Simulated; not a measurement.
We look at the energy of one form of In over another. The value is E(A) − E(B), in meV per atom.

A: In (Cmce), 4 atoms in the cell; this is a structure built by hand that this text hasn't matched to a measured one, k-point mesh 14×14×12 on the run's own vectors.
```xyz
4
Lattice="2.6135 -4.4551 0.0000 2.6135 4.4551 0.0000 0.0000 0.0000 5.2471" Properties=species:S:1:pos:R:3 pbc="T T T"
In     2.6135     1.3973     2.2027
In     2.6135    -3.0578     0.4209
In     2.6135    -1.3973     3.0444
In     2.6135     3.0578     4.8262
```

B: In (I4/mmm), 1 atom in the cell, strained: lattice held at the given values, k-point mesh 17×17×20 on the run's own vectors.
```yaml
crystal:
  lattice:
    - [3.37691, 0.00000, 0.00000]
    - [0.24723, 3.36784, 0.00000]
    - [-1.81207, -1.68392, 2.29876]
  atoms:
    - { symbol: In, position: [0.00000, 0.00000, 0.00000] }
```

All numbers come from an electronic-structure code, plane waves with PAW, its PAW set soft_1, cutoff 420 eV, 500 eV for r2SCAN. The structures are at rest with PBE, within the held lattices; other levels are single points on them. Neutral cells; Fermi-Dirac smearing of at most 0.10 eV in the solids, energies taken to zero width. The lattices are those relaxed with PBE or held as stated, so at other levels the solids can be strained, which adds to the spread. A dispersion term (D3(BJ), or D4 for r2SCAN) was computed beside these levels and is taken off wherever the name lacks it. Space groups of crystals are read within 0.01 Å. No zero-point or thermal terms. Spin-orbit coupling is left out.

Levels: PBE, PBE+D3(BJ), LDA, RPBE, r2SCAN, r2SCAN+D4.

Question: Do the levels agree on which is lower?

Answer: In (I4/mmm) (B): PBE (55), PBE+D3(BJ) (102), LDA (82), RPBE (40), r2SCAN+D4 (6); In (Cmce) (A): r2SCAN (-10) (values in meV/atom; within 4 meV/atom of zero counts as too close to call). The levels shown span 112 meV/atom, from r2SCAN (-10) to PBE+D3(BJ) (102). They disagree on the sign.
